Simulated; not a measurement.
The reference is BP in the zinc blende structure (space group F-43m, No. 216; a = 4.548 Å). Axes: x, y, z lie along the cube axes.

Calculations: unnamed code, PBE, PAW, cutoff 420 eV, no SOC.

For the base:

The smallest direct gap is 3.39 eV.

Perturbation: biaxial strain −1.00 %, plane normal [001], relaxed out of plane (Cartesian); in-plane vectors clamped, the third vector and the atoms free.

Q: What does the calculation give for the ratio −ε⊥/ε∥, smallest direct gap, energy relative to the base and in-plane stress after the change?

A: The ratio −ε⊥/ε∥ is 0.43; the smallest direct gap drops by 0.05 eV to 3.34 eV; the energy rises by 2.9 meV/atom; the mean in-plane stress (compression positive) is +3.9 GPa.

Stability against distortions was not tested.
